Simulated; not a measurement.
The parent structure is CaSe in the rock salt structure (space group Fm-3m, No. 225).

```
CaSe
1.0
    0.00000     2.93425     2.93425
    2.93425     0.00000     2.93425
    2.93425     2.93425     0.00000
Ca Se
1 1
Direct
  0.00000   0.00000   0.00000
  0.50000   0.50000   0.50000
```

Cartesian axes are those of the cell as printed.

Method: DFT with PBEsol, PAW potentials and a 420 eV plane-wave cutoff, without spin-orbit coupling.

One thing is altered: uniaxial strain ε_zz = −2.00 %, all other strain components held at zero, atoms relaxed at fixed cell.

**Question.** Predict the stress tensor and what it implies for the stiffness.

**Answer.** Stress of the strained cell less that of the base (GPa, compression positive):
```
   0.39    0.00    0.00
   0.00    0.39    0.00
   0.00    0.00    2.69
```

Then −Δσ_ii/ε with ε = -0.0200 gives secant stiffness values (nonlinear terms included at this strain): C33 ≈ 134 GPa, C13 ≈ 19 GPa and C23 ≈ 19 GPa.

As a check, the harmonic strain energy −½ V₀ Δσ:ε is 4.2 meV/atom; the computed energy rise is 4.0 meV/atom.

Whether these cells are dynamically stable was not tested.
